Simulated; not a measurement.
# fcc Cu: the defect Cu interstitial started as a split pair with Cu

All values below come from PBE, PAW (plane waves to 420 eV). Details: 32-site cell; 6×6×6 shifted k-points; start: split with Cu along <100>; no Hubbard U; energies good to tenths of an eV; the relaxation kept the symmetry of the starting site; relaxed from one start, so a lower configuration may exist.

Neighbours after relaxation, in Å: of the emptied site: Cu 1.06, Cu 1.06, Cu 2.44, Cu 2.44, Cu 2.44, Cu 2.44; of the Cu atom: Cu 2.12, Cu 2.23, Cu 2.23, Cu 2.23, Cu 2.23; of the Cu atom: Cu 2.12, Cu 2.23, Cu 2.23, Cu 2.23, Cu 2.23.

Formation energies E_f are those of the neutral cell. Chemical conditions: host crystal and elements as references (Δμ(Cu) = 0.00 eV; only phases computed here count, gases as isolated molecules at 0 K). Reference phases: Cu: fcc Cu.

The name describes the start; the neighbours show where the added atom ended.

| charge | moment (μB) | point group | largest move off a lattice site (Å) | E_f, host crystal and elements as references (eV) |
|---|---|---|---|---|
| 0 | not spin-polarised | D4h | 0.27 | 3.60 |

Point groups are those of the whole cell at tolerances of 0.03 and 0.1 Å ("near" where only the looser one holds); none is given for unsettled states.
